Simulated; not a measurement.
Start from WS2 in the 2H-MoS2 type structure (space group P6_3/mmc, No. 194; a = 3.115 Å, c = 11.773 Å; layered, stacked along the Cartesian z axis). Axes: x lies along a and z along c of the hexagonal cell.

Modification: the cell is stretched by 0.93 % along y with no lateral relaxation; the atoms relax in the strained cell.

Levels (PAW, earlier PAW set): PBEsol-D3(BJ) (420 eV, scalar-relativistic without spin-orbit coupling); PBEsol+SOC (420 eV, with spin-orbit coupling).

The geometry is relaxed with PBEsol-D3(BJ).

- PBEsol-D3(BJ) width of the top valence band = 2.07 eV
- PBEsol-D3(BJ) hole mass = 0.47 mₑ along x, 0.42 mₑ along y, 0.99 mₑ along z (at Γ)
- PBEsol-D3(BJ) gap character = indirect, Γ → Σ₀–Γ (44 % along)
- PBEsol-D3(BJ) lowest conduction level above the VBM at special points = C₀ 1.17 eV; Σ₀ 1.17 eV; A₀ 1.17 eV; E₀ 1.17 eV

Q: What does PBEsol+SOC give at this geometry for the width of the top valence band, hole mass, gap character and lowest conduction level above the VBM at special points?

A: The width of the top valence band drops by 0.05 eV, from 2.07 eV to 2.02 eV; the hole mass goes from 0.47 mₑ along x, 0.42 mₑ along y, 0.99 mₑ along z (at Γ) to 0.47 mₑ along x, 0.42 mₑ along y, 0.97 mₑ along z (at Γ); the gap character is still indirect, Γ → Σ₀–Γ (44 % along); the lowest conduction level above the VBM at special points changes from C₀ 1.17 eV; Σ₀ 1.17 eV; A₀ 1.17 eV; E₀ 1.17 eV to C₀ 1.06 eV; Σ₀ 1.06 eV; A₀ 1.10 eV; E₀ 1.10 eV.

Single points use the geometry relaxed with PBEsol-D3(BJ). The spin-orbit shifts are approximate. Spin-orbit coupling, missing from the scalar runs, can matter with W. Masses are band curvatures over ±0.01 Å⁻¹ around the edge. Whether these cells are dynamically stable was not tested. k-point labels follow each cell's own Brillouin zone.
